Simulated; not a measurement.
**C on the S site + 1 H (monolayer 1H WS2 host)**

Calculation: PBE, PAW (plane waves to 420 eV). Cell and caveats: 48-site cell; 3×3×1 Γ-centred k-points; start: the S site; H antibonding at the neighbour; no spin–orbit coupling; energies good to tenths of an eV.

Neighbours after relaxation, in Å: of the C atom: W 2.03, W 2.05, W 2.05, S 2.72; of the H atom: W 1.86, W 1.86, W 1.94.

The name describes the start; the neighbours show where the atoms ended.

```
charge  moment (μB)  point group  largest move off a lattice site (Å)
------  -----------  -----------  -----------------------------------
0               1.0           Cs                                 0.59
```

Point groups are those of the whole cell at tolerances of 0.03 and 0.1 Å ("near" where only the looser one holds); none is given for unsettled states.

Not the lowest form: the same atoms on another site or from another start ended lower, by 2.09 eV at charge 0.
